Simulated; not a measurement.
The parent structure is SrTe in the rock salt structure (space group Fm-3m, No. 225; a = 6.6067 Å). Axes: x, y, z lie along the cube axes.

One thing is altered: biaxial strain +1.62 %, plane normal [001], relaxed out of plane (Cartesian); in-plane vectors clamped, the third vector and the atoms free.

Levels (PAW): PBEsol (420 eV, no SOC); r2SCAN (500 eV, without spin-orbit coupling); HSE06 (420 eV, no SOC).

One geometry, relaxed with PBEsol, under each level:

| level | band gap | lowest conduction level above the VBM at special points | electron mass | hole mass | pressure |
|---|---|---|---|---|---|
| PBEsol | 1.62 eV | M 1.62 eV; X 1.63 eV; S₀ 2.64 eV; S 2.64 eV | 1.3 mₑ along k, 0.26 mₑ across (at M) | – | -0.91 GPa |
| r2SCAN | 2.11 eV | M 2.11 eV; X 2.12 eV; S₀ 3.15 eV; S 3.15 eV | 1.2 mₑ along k, 0.26 mₑ across (at M) | 0.17 mₑ out of plane, 0.94 mₑ in plane (at Γ) | 0.64 GPa |
| HSE06 | … | … | – | – | – |

Task: Give the withheld HSE06 results.

Result: 
- HSE06, band gap: 2.43 eV
- HSE06, lowest conduction level above the VBM at special points: M 2.43 eV; X 2.44 eV; S₀ 3.50 eV; Γ 3.65 eV

Single points use the geometry relaxed with PBEsol. Their cutoffs differ, which shifts pressures a little. HSE06 was sampled on its mesh, a few special points and the semilocal edge points, so its gap is an upper bound. With Te present, leaving out spin-orbit coupling can change the band edges. Masses are band curvatures over ±0.01 Å⁻¹ around the edge. Along k means along the line from Γ to the band edge. No phonon test of stability was made. Labels are those of the standard path for the cell's own space group.
